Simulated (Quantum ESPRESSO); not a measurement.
## A self-consistent single point of Si2W (I4/mmm, 3 atoms in the cell) with Quantum ESPRESSO

Level of theory: PBE, GBRV 1.5 ultrasoft (PBE) pseudopotentials (plane waves; Quantum ESPRESSO).

Input:

```fortran
&CONTROL
   calculation = 'scf'
   prefix = 'pwscf'
   outdir = './tmp'
   pseudo_dir = './'
   tprnfor = .true.
   tstress = .true.
/
&SYSTEM
   ibrav = 0
   nat = 3
   ntyp = 2
   ecutwfc = 40
   ecutrho = 320
   occupations = 'smearing'
   smearing = 'fd'
   degauss = 0.0036749
/
&ELECTRONS
   conv_thr = 1.0d-10
   mixing_beta = 0.3
/
ATOMIC_SPECIES
Si    28.0850  si_pbe_v1.uspp.F.UPF
W    183.8400  w_pbe_v1.2.uspp.F.UPF
CELL_PARAMETERS {angstrom}
  -1.572967000     1.572967000     3.817548000
   1.572967000    -1.572967000     3.817548000
   1.572967000     1.572967000    -3.817548000
ATOMIC_POSITIONS {crystal}
Si    0.334990000    0.334990000    0.000000000
Si    0.665010000    0.665010000    0.000000000
W     0.000000000    0.000000000    0.000000000
K_POINTS {automatic}
15 15 15  0 0 0
```

Output (repeated stretches shortened):

```
     Message from routine setup:
     using ibrav=0 with symmetry is DISCOURAGED, use correct ibrav instead
     G-vector sticks info
     --------------------
     sticks:   dense  smooth     PW     G-vecs:    dense   smooth      PW
     Sum        1539     765    257                24645     8689    1693

     bravais-lattice index     =            0
     lattice parameter (alat)  =       8.3495  a.u.
     unit-cell volume          =     254.9649 (a.u.)^3
     number of atoms/cell      =            3
     number of atomic types    =            2
     number of electrons       =        22.00
     number of Kohn-Sham states=           15
     kinetic-energy cutoff     =      40.0000  Ry
     charge density cutoff     =     320.0000  Ry
     scf convergence threshold =      1.0E-10
     mixing beta               =       0.3000
     number of iterations used =            8  plain     mixing
     Exchange-correlation= SLA  PW   PBE  PBE
                           (   1   4   3   4   0   0   0)

     crystal axes: (cart. coord. in units of alat)
               a(1) = (  -0.356005   0.356005   0.864014 )
               a(2) = (   0.356005  -0.356005   0.864014 )
               a(3) = (   0.356005   0.356005  -0.864014 )

     reciprocal axes: (cart. coord. in units 2 pi/alat)
               b(1) = (  0.000000  1.404475  0.578694 )
               b(2) = (  1.404475  0.000000  0.578694 )
               b(3) = (  1.404475  1.404475  0.000000 )

     ./si_pbe_v1.uspp.F.UPF
     Pseudo is Ultrasoft + core correction, Zval =  4.0
     Using radial grid of  899 points,  6 beta functions with:
     Q(r) pseudized with  8 coefficients,  rinner =    0.900   0.900   0.900
                                                       0.900   0.900

     ./w_pbe_v1.2.uspp.F.UPF
     Pseudo is Ultrasoft + core correction, Zval = 14.0
     Using radial grid of  923 points,  8 beta functions with:
     Q(r) pseudized with  6 coefficients,  rinner =    1.350   1.350   1.350
                                                       1.350   1.350   1.350
                                                       1.350

     atomic species   valence    mass     pseudopotential
     Si                4.00    28.08500     Si( 1.00)
     W                14.00   183.84000     W ( 1.00)

     16 Sym. Ops., with inversion, found

   Cartesian axes

     site n.     atom                  positions (alat units)
         1        Si     tau(   1) = (   0.0000000   0.0000000   0.5788724  )
         2        Si     tau(   2) = (   0.0000000   0.0000000   1.1491564  )
         3        W      tau(   3) = (   0.0000000   0.0000000   0.0000000  )

     number of k points=   288  Fermi-Dirac smearing, width (Ry)=  0.0037

     Number of k-points >= 100: set verbosity='high' to print them.

     Dense  grid:    24645 G-vectors     FFT dimensions: (  48,  48,  48)

     Smooth grid:     8689 G-vectors     FFT dimensions: (  36,  36,  36)

     Initial potential from superposition of free atoms

     starting charge      21.8983, renormalised to      22.0000

     negative rho (up, down):  6.230E-02 0.000E+00

     Self-consistent Calculation

     iteration #  1     ecut=    40.00 Ry     beta= 0.30
     Davidson diagonalization with overlap
     ethr =  1.00E-02,  avg # of iterations =  3.6

     Threshold (ethr) on eigenvalues was too large:
     Diagonalizing with lowered threshold

     Davidson diagonalization with overlap
     ethr =  1.75E-04,  avg # of iterations =  3.3

     negative rho (up, down):  6.327E-02 0.000E+00

     total energy              =    -178.39231853 Ry
     estimated scf accuracy    <       0.04220243 Ry

     iteration #  2     ecut=    40.00 Ry     beta= 0.30
     Davidson diagonalization with overlap
     ethr =  1.92E-04,  avg # of iterations =  1.0

     negative rho (up, down):  6.509E-02 0.000E+00

     total energy              =    -178.38855247 Ry
     estimated scf accuracy    <       0.01557270 Ry

     iteration #  3     ecut=    40.00 Ry     beta= 0.30
     Davidson diagonalization with overlap
     ethr =  7.08E-05,  avg # of iterations =  1.8

     negative rho (up, down):  6.596E-02 0.000E+00

     total energy              =    -178.38946550 Ry
     estimated scf accuracy    <       0.00127355 Ry

   [... 6 blocks of this kind left out ...]

     iteration # 10     ecut=    40.00 Ry     beta= 0.30
     Davidson diagonalization with overlap
     ethr =  3.64E-11,  avg # of iterations =  3.3

     negative rho (up, down):  6.611E-02 0.000E+00

     total energy              =    -178.38960196 Ry
     estimated scf accuracy    <          1.9E-10 Ry

     iteration # 11     ecut=    40.00 Ry     beta= 0.30
     Davidson diagonalization with overlap
     ethr =  8.65E-13,  avg # of iterations =  3.5

     negative rho (up, down):  6.610E-02 0.000E+00

     End of self-consistent calculation

     Number of k-points >= 100: set verbosity='high' to print the bands.

     the Fermi energy is    18.0602 ev

!    total energy              =    -178.38960196 Ry
     estimated scf accuracy    <          3.2E-11 Ry
     smearing contrib. (-TS)   =      -0.00013955 Ry
     internal energy E=F+TS    =    -178.38946241 Ry

     The total energy is F=E-TS. E is the sum of the following terms:
     one-electron contribution =     -26.00391714 Ry
     hartree contribution      =      26.22644858 Ry
     xc contribution           =     -50.45944797 Ry
     ewald contribution        =    -128.15254588 Ry

     convergence has been achieved in  11 iterations

     negative rho (up, down):  6.610E-02 0.000E+00

     Forces acting on atoms (cartesian axes, Ry/au):

     atom    1 type  1   force =     0.00000000   -0.00000000   -0.01239378
     atom    2 type  1   force =     0.00000000    0.00000000    0.01239378
     atom    3 type  2   force =     0.00000000    0.00000000    0.00000000

     Total force =     0.017527     Total SCF correction =     0.000001

     negative rho (up, down):  6.610E-02 0.000E+00
          total   stress  (Ry/bohr**3)                   (kbar)     P=      204.50
   0.00128027   0.00000000   0.00000000          188.33        0.00        0.00
   0.00000000   0.00128027   0.00000000            0.00      188.33        0.00
   0.00000000   0.00000000   0.00161003            0.00        0.00      236.84

   JOB DONE.
```

The run converged in 11 iterations.

The starting cell comes from a database of computed structures (which also holds hypothetical and non-ambient phases and stackings), without a prior relaxation at this level. Its lattice was rescaled by a random factor within 2.5 % of one. Spin polarisation is off. With a pressure of about 20 GPa the cell is away from its equilibrium volume at this level.

Cost on one core of a shared machine: roughly 3 min.
